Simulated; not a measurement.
Surface energy of the (20-21) surface of hcp Ru in its 1x1 cell, outermost plane spacing 0.19 Å in the ideal cut, worked from total energies, which count from the potentials' own zero.

Method: PBEsol, at the PBE geometry (plane waves to 420 eV, PAW).

Set-up: 20 atoms, 10.4 Å thick at the start (thin: gaps and levels are the slab's own); mesh 14x5x1; 0.1 eV smearing; dipole correction on; single point; on the structure that PBE left under its start's symmetry; no spin, no spin-orbit, no U.

| quantity | value |
|---|---|
| slab, Ru20 | -116319.3082 eV |
| bulk cell, Ru2, on the slab's in-plane mesh | -11632.9740 eV |
| area of one face | 24.230 Å² |

**Question.** What surface energy follows, as the mean over the slab's two faces?

**Answer.** the slab holds N = 10 bulk cells, so E(slab) − N·E(bulk) = 10.432 eV. Divided by 2A = 48.46 Å² this is 215.3 meV/Å², and with 1 eV/Å² = 16.02 J/m², γ = 3.45 J/m².
